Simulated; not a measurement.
# InP under load (space group Imm2): band-edge transport data

Input:

```
CELL_PARAMETERS angstrom
     -0.01676     2.92323     2.95712
      2.92323    -0.01676     2.95712
      2.90647     2.90647     0.00000
ATOMIC_POSITIONS crystal
  In 0.99902 0.99902 0.00098
  P  0.25098 0.25098 0.24902
```

Method: PBEsol with spin-orbit coupling, rigid bands (plane waves, PAW). Condition of this run: uniaxial stress along [110] of 1 GPa (compression positive) (the target of the relaxation). Geometry: cell and atoms relaxed with PBEsol, then loaded as said.

```json
{
 "band_gap": "0.52 eV",
 "electron conductivity mass (300 K, dilute)": "0.057 (x), 0.057 (y), 0.060 (z) mₑ",
 "hole conductivity mass (300 K, dilute)": "0.35 (x), 0.35 (y), 0.55 (z) mₑ",
 "effective density of states N_c (300 K)": "3.0e17 cm⁻³",
 "effective density of states N_v (300 K)": "1.0e19 cm⁻³",
 "density_of_states_mass_electrons": "0.053 mₑ",
 "density_of_states_mass_holes": "0.54 mₑ",
 "Seebeck coefficient, n-type 1e19 cm⁻³, 300 K": "-44 μV/K",
 "Seebeck coefficient, p-type 1e19 cm⁻³, 300 K": "281 μV/K",
 "best p-type power factor at 300 K for τ = 10 fs (best axis; densities from 1e16 to 1e21 cm⁻³ tried, whether or not they can be reached)": "12.8 μW/(cm·K²) at 3e20 cm⁻³"
}
```

Rigid bands; masses and Seebeck coefficients take one relaxation time τ for all states and one kind of carrier; polarons and phonon drag are left out. The masses are given along the Cartesian axes x, y and z. Under this load x and y aren't principal axes: the holes' conductivity has a large xy term, so holes are much lighter along the stress axis [110] than along [1-10], which the equal x and y values hide.
